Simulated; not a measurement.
# A computed series for Ta2C: element substitutions

Start from Ta2C (space group P-3m1, No. 164; a = 3.095 Å, c = 4.922 Å).

Each row replaces one element on all its sites; cell and atoms are relaxed.

The values are results of PBEsol/PAW, no SOC, not measurements.

```
case    c/a ratio  lattice parameter a
------  ---------  -------------------
base        1.590           5.849 bohr
C → Si          …                    …
C → Sn          …                    …
Ta → Y      1.747           6.699 bohr
```

Complete the table.


- C → Si, c/a ratio: 1.671
- C → Si, lattice parameter a: 6.215 bohr
- C → Sn, c/a ratio: 2.011
- C → Sn, lattice parameter a: 6.131 bohr

No phonon test of stability was made. As relaxed here, Ta2Si, Ta2Sn and Y2C are hypothetical phases, not in the database extracts checked. All final runs are without spin polarisation. Ta2Sn changed shape or symmetry markedly on relaxing and may have left the parent's structure type. Y2C has a high density of states at the Fermi level and may be magnetic at this level.
